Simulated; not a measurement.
GaSnO₃ (model structure, started from the PbTiO3 type, P4mm, No. 99, 5 atoms in the cell) was calculated with r²SCAN+rVV10 (PAW).

From the output:

```
Relaxation: its limit of steps is 80 (relax.max_steps)
Crystal: 5 atoms, lattice volume = 61.799 Å³
Basis set: ecut = 560 eV, 1859 PW (Γ), exchange–correlation on 90×90×120 points (27 copies of the dense FFT grid, shifted against one another)
Bands: 28, of which v1, the nominal top of the filled ones, is band 23 counted from 1 (22 counted from 0)
Symmetry: 8 space group operations
Space group: P4mm (ITA 99), of the structure as read, at distance tolerance 4.0e-5 Å
k-points: 288 of 2744 (time reversal used)
Functional: x = r2scan, c = r2scan + rvv10(b = 11.95, C = 0.0093); τ floored in thin density (d = 2e-4 eV/Å³)
SCF iter   1: F=—  HF=-11530.718108 eV  |F-HF|=—  |Δ(HF+E_count)|=         —  Δρ=1.12e-2  dr2=4.34e-2  dr2_τ=1.52e-1
SCF iter   2: F=—  HF=-11530.830881 eV  |F-HF|=—  |Δ(HF+E_count)|=   1.13e-1  Δρ=4.93e-3  dr2=1.60e-2  dr2_τ=8.52e-4
  ...
SCF 1 converged in 9 iterations: F = -11530.818122 eV  dr2 = 3.95e-9
Crystal: 5 atoms, lattice volume = 61.799 Å³
Basis set: ecut = 560 eV, 1851 PW (Γ), exchange–correlation on 90×90×120 points (27 copies of the dense FFT grid, shifted against one another)
Initial density: handed on by an earlier stage of this run
  ...
Crystal: 5 atoms, lattice volume = 61.799 Å³
SCF 3 converged in 4 iterations: F = -11530.821219 eV  dr2 = 3.54e-7
Crystal: 5 atoms, lattice volume = 61.799 Å³
SCF 4 converged in 5 iterations: F = -11530.821361 eV  dr2 = 1.82e-7
Crystal: 5 atoms, lattice volume = 61.799 Å³
SCF 5 converged in 5 iterations: F = -11530.821370 eV  dr2 = 3.59e-9
Crystal: 5 atoms, lattice volume = 61.799 Å³
SCF 6 converged in 4 iterations: F = -11530.821372 eV  dr2 = 8.29e-10
Crystal: 5 atoms, lattice volume = 61.799 Å³
SCF iter   5: F=—  HF=-11530.821377 eV  |F-HF|=—  |Δ(HF+E_count)|=  3.64e-12  Δρ=1.94e-7  dr2=2.63e-11  dr2_τ=1.18e-12
SCF iter   6: F=-11530.821377 eV  HF=-11530.821377 eV  |F-HF|=3.64e-12  |Δ(HF+E_count)|=  9.09e-12  Δρ=8.12e-8  dr2=4.87e-12  dr2_τ=2.28e-13
SCF 7 converged in 6 iterations: F = -11530.821377 eV  dr2 = 4.87e-12
SCF converged after 6 iterations
Free energy (F): -11530.821377 eV
Internal energy: -11530.809254 eV  (E = F + TS)
E sigma→0 (E₀):  -11530.815316 eV
Fermi energy:    9.711769 eV
--- Forces (eV/Å), atoms counted from 1 ---
  atom   1  Ga     0.00000000    -0.00000000    -0.00065422
  atom   2  Sn     0.00000000    -0.00000000     0.00050150
  atom   3  O     -0.00000000     0.00000000     0.00007210
  atom   4  O      0.00000000    -0.00000000     0.00007210
  atom   5  O      0.00000000    -0.00000000    -0.00003999
--- Stress (GPa, compression-positive) ---
       -2.397766       0.000000       0.000000
        0.000000      -2.397766       0.000000
       -0.000000       0.000000      -2.400457
  P = ⅓ Tr σ = -2.3987 GPa (-23.987 kbar)
```

### Question
Write an input file that could have produced this run (the log leaves some choices open).

### Answer
Several could match; the one computed here: 
Input:
```yaml
crystal:
  lattice:
    - [3.6018520118, 0.0, 0.0]
    - [0.0, 3.6018520118, 0.0]
    - [0.0, 0.0, 4.7635665212]
  atoms:
    - { symbol: Ga, position: [0.5, 0.5, 0.6088849019] }
    - { symbol: Sn, position: [0.0, 0.0, 0.1852801153] }
    - { symbol: O, position: [0.0, 0.5, 0.4511287078] }
    - { symbol: O, position: [0.5, 0.0, 0.4511287078] }
    - { symbol: O, position: [0.5, 0.5, 0.9937775673] }
basis:
  ecutwfc: 560
  ecutrho_ratio: 4
  xc_grid: 3
kpoints:
  mp_grid: { grid: [14, 14, 14] }
hamiltonian:
  xc: r2scan
  dispersion: rvv10
  pseudopotentials: { kind: paw }
scf:
  occupations: { method: fermi_dirac, width: 0.05 }
output:
  forces: true
  stress: true
  eigenvalues: true
relax:
  f_tol: 0.004
  escape_saddle: false
  max_steps: 80
  cell: { stress_tol: 0.02, fix: [volume] }
```

The cell is one volume of an energy–volume scan, off the minimum.

The PAW data were made under PBE.

Note: the relaxation could raise the start's symmetry but not lower it, so the cell can be a saddle point.

The result took around 7 core-minutes (rough).

A model structure was made by putting elements into a prototype or built by hand; it is no filed structure, need not be a known phase, and can be a saddle point held by its symmetry.

The program is an electronic-structure code.
